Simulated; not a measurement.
Consider Pt in the fcc (Cu type) structure (space group Fm-3m, No. 225; relaxed with 0.1 eV smearing).

```
Pt
1.0
    0.00000     1.98603     1.98603
    1.98603     0.00000     1.98603
    1.98603     1.98603     0.00000
Pt
1
Direct
  0.00000   0.00000   0.00000
```

Cartesian axes are those of the cell as printed.

Method: PBE/PAW, no spin-orbit coupling.

Now apply this change: biaxial strain −2.50 %, plane normal [001], relaxed out of plane (Cartesian); in-plane vectors clamped, the third vector and the atoms free.

### Question
Estimate the effect on the out-of-plane strain, energy relative to the base and in-plane stress.

### Answer
The out-of-plane strain is +3.51 %; the energy goes up by 16 meV/atom; the mean in-plane stress (compression positive) is +6.9 GPa.

Whether these cells are dynamically stable was not tested. All final runs are without spin polarisation.
